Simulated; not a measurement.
## Eu, response to strain

Start from Eu in the bcc (W type) structure (space group Im-3m, No. 229; a = 4.388 Å; ferromagnetic; relaxed with 0.1 eV smearing).

Strains are applied to the cell and any free atomic positions relax.

The values are results of PBE, PAW, 420 eV (no spin-orbit coupling), not measurements.

| isotropic strain (%) | pressure (GPa) |
|---|---|
| -4.41 | 2.4 |
| -3.65 | 1.9 |
| -0.63 | ? |
| 0 | 0.0 |
| 2.62 | -0.9 |

Problem. Fit P = P₀ − Bδ + Cδ² with δ = (1 + ε)³ − 1 to the rows shown and predict the withheld row.

Solution. Least squares on the printed values gives P₀ = 0.0 GPa, B = 14.1 GPa, C = 37.9 GPa (largest residual 0.0 GPa); this predicts 0.3 GPa, and the run gives 0.3 GPa, in agreement.

The magnetic state is the one reached from the starting moments; the real material's order can differ, and small cells can't hold many antiferromagnetic ones. The state of the 4f shell was not checked for lower solutions. No phonon test of stability was made.
